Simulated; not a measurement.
**(PbZrO3)5/(BaHfO3)5 cubic perovskite (001) superlattice on KTaO3 (PbZrO3 held in this type, which need not be the stable form; untilted, as the cell's symmetry holds it, where a distortion can lie lower; ending in P4mm with a mean c/a of 1.16, so no longer cubic)**

A (001) superlattice of 5 unit cells of PbZrO3 and 5 of BaHfO3 (both in the cubic perovskite type), in-plane lattice that of KTaO3; the cell holds Pb5O30Zr5Ba5Hf5 (PbZrO3 held in this type, which need not be the stable form; untilted, as the cell's symmetry holds it, where a distortion can lie lower; ending in P4mm with a mean c/a of 1.16, so no longer cubic).

Levels used, each named beside its values: PBE (plane waves to 420 eV, PAW); HSE06 (plane waves to 420 eV, PAW). Geometries and values that name no level are of the first. Spin–orbit coupling is left out; with elements this heavy it can move edges by tenths of an eV. Its k-point mesh 6×6×1, Fermi–Dirac width 0.01 eV. HSE06 ran on meshes of its own (4×4×1); its edges and gaps are taken over the mesh and over extra points off it, mostly where PBE has its edges.

The period is 46.76 Å and the in-plane lattice vector comes out as 4.025 Å. The strain of bulk PbZrO3 held on this lattice, in plane and along the normal comes out as -3.86 %, then +2.66 % and the strain of bulk BaHfO3 held on this lattice, in plane and along the normal is -4.32 %, then +2.53 %. The superlattice itself relaxed to a polar state, with the cations shifted against the oxygens along the normal, and its layers are much longer along the normal than these strained bulk cells; both gaps belong to that polar state. The PBE gap of the superlattice over the mesh and listed points off it is 1.59 eV. The band offsets comes out as not given, since the middle of a layer isn't like its bulk (the averaged potential bends, or planes rumple or pair) and the HSE06 gap of the superlattice over the mesh and listed points off it is 2.71 eV.

```xyz
50
Lattice="4.0246 0.0000 0.0000 0.0000 4.0246 0.0000 0.0000 0.0000 46.7601" Properties=species:S:1:pos:R:3 pbc="T T T"
Pb     0.0000     0.0000    -0.1460
O      2.0123     2.0123     0.3476
Zr     2.0123     2.0123     2.3339
O      2.0123     0.0000     2.7725
O      0.0000     2.0123     2.7725
Pb     0.0000     0.0000     4.3724
O      2.0123     2.0123     4.8637
Zr     2.0123     2.0123     6.8492
O      2.0123     0.0000     7.2879
O      0.0000     2.0123     7.2879
Pb     0.0000     0.0000     8.8882
O      2.0123     2.0123     9.3798
Zr     2.0123     2.0123    11.3654
O      2.0123     0.0000    11.8040
O      0.0000     2.0123    11.8040
Pb     0.0000     0.0000    13.4043
O      2.0123     2.0123    13.8951
Zr     2.0123     2.0123    15.8804
O      2.0123     0.0000    16.3222
O      0.0000     2.0123    16.3222
Pb     0.0000     0.0000    17.9288
O      2.0123     2.0123    18.4036
Zr     2.0123     2.0123    20.3749
O      2.0123     0.0000    20.8823
O      0.0000     2.0123    20.8823
Ba     0.0000     0.0000    22.6920
O      2.0123     2.0123    23.3062
Hf     2.0123     2.0123    25.2469
O      2.0123     0.0000    25.7120
O      0.0000     2.0123    25.7120
Ba     0.0000     0.0000    27.5236
O      2.0123     2.0123    28.1384
Hf     2.0123     2.0123    30.0791
O      2.0123     0.0000    30.5442
O      0.0000     2.0123    30.5442
Ba     0.0000     0.0000    32.3559
O      2.0123     2.0123    32.9693
Hf     2.0123     2.0123    34.9099
O      2.0123     0.0000    35.3752
O      0.0000     2.0123    35.3752
Ba     0.0000     0.0000    37.1873
O      2.0123     2.0123    37.8000
Hf     2.0123     2.0123    39.7403
O      2.0123     0.0000    40.2055
O      0.0000     2.0123    40.2055
Ba     0.0000     0.0000    42.0168
O      2.0123     2.0123    42.6574
Hf     2.0123     2.0123    44.6137
O      2.0123     0.0000    45.0093
O      0.0000     2.0123    45.0093
```
